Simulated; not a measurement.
KTaO3, response to strain

Start from KTaO$_{3}$ in the cubic perovskite structure (space group Pm-3m, No. 221; a = 3.9520 Å). Axes: x, y, z lie along the cube axes.

Strains are applied to the cell and any free atomic positions relax; under biaxial strain the out-of-plane vector relaxes too.

Calculations: Kohn–Sham DFT with the LDA functional, run with PAW and 420 eV plane waves, without spin-orbit coupling.

Candidates:
(a) biaxial strain −1.00 %, plane normal [111], relaxed out of plane
(b) biaxial strain −1.50 %, plane normal [111], relaxed out of plane
(c) biaxial strain −0.50 %, plane normal [111], relaxed out of plane
(d) biaxial strain −2.50 %, plane normal [111], relaxed out of plane
(e) biaxial strain −2.00 %, plane normal [111], relaxed out of plane

Notes on the quantities. in-plane stress: mean in-plane stress (compression positive).

Question: Order them by in-plane stress, lowest first.

Answer: (c) biaxial strain −0.50 %, plane normal [111], relaxed out of plane (+1.9 GPa), (a) biaxial strain −1.00 %, plane normal [111], relaxed out of plane (+3.8 GPa), (b) biaxial strain −1.50 %, plane normal [111], relaxed out of plane (+5.8 GPa), (e) biaxial strain −2.00 %, plane normal [111], relaxed out of plane (+7.8 GPa), (d) biaxial strain −2.50 %, plane normal [111], relaxed out of plane (+9.8 GPa)

Stability against distortions was not tested.
